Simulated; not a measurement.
The parent structure is ZrS2 in the CdI2 type structure (space group P-3m1, No. 164; a = 3.578 Å, c = 5.540 Å; layered, stacked along the Cartesian z axis). Axes: x lies along a and z along c of the hexagonal cell.

The values are results of PBEsol-D3(BJ) (PAW, no SOC), not measurements.

For the base:

The pressure comes out as 0.00 GPa and the band gap is 0.29 eV.

Now apply this change: uniaxial strain ε_zz = −0.50 %, all other strain components held at zero, atoms relaxed at fixed cell.

Task: What does the calculation give for the pressure after the change?

Result: The pressure (mean of the normal stresses, compression positive) goes from zero to 0.17 GPa.

Task: What does the calculation give for the band gap after the change?

Result: The band gap drops by 0.03 eV to 0.26 eV.

Whether these cells are dynamically stable was not tested. A zero or small gap of ZrS2 can be the functional's error rather than a property of the material.
